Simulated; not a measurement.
Step by step: energy of one form of Si over another

We look at the energy of one form of Si over another. The value is E(A) − E(B), in meV per atom.

A: Si (P-43m), 7 atoms in the cell; this is a hypothetical structure, diamond's cubic cell of eight atoms with one taken out and the rest relaxed within the symmetry. It is thus a dense, ordered array of vacancies in diamond silicon, not a known polymorph.
```xyz
7
Lattice="5.2912 0.0000 0.0000 0.0000 5.2912 0.0000 0.0000 0.0000 5.2912" Properties=species:S:1:pos:R:3 pbc="T T T"
Si     1.2448     1.2448     1.2448
Si     0.0000     2.6456     2.6456
Si     1.2448     4.0464     4.0464
Si     2.6456     0.0000     2.6456
Si     4.0464     1.2448     4.0464
Si     2.6456     2.6456     0.0000
Si     4.0464     4.0464     1.2448
```

B: Si (diamond, Fd-3m), 2 atoms in the cell. Conventional cell: a = 5.470 Å, b = 5.470 Å, c = 5.470 Å, α = 90.00°, β = 90.00°, γ = 90.00°.

Method: PAW, neutral cells at 0 K with nuclei at rest, on structures from PBE. The program runs with its default PAW set. A dispersion term (D3(BJ), or D4 for r2SCAN) was computed beside these levels and is taken off wherever the name lacks it. No phonons were computed, so the higher form may be unstable once its symmetry is let go.

Total energies of the cells in eV, at zero smearing width. They compare only within one column; the weights balance every element.

| cell | atoms | weight | PBE |
|---|---|---|---|
| A: Si (P-43m) | 7 | +1 | -4447.80941 |
| B: Si (diamond) | 2 | −7/2 | -1271.61962 |

PBE: (-4447.80941) − 7/2 × (-1271.61962) = 2.859 eV; dividing by 7 atoms gives 408 meV/atom.

What follows from the PBE value: Against the thermal energy at 300 K, k_BT = 25.9 meV, the difference of 408.5 meV per atom is 16 k_BT. To turn the order at 1000 K, where k_BT = 86.2 meV, the higher one would need 4.7 k_B per atom more entropy.
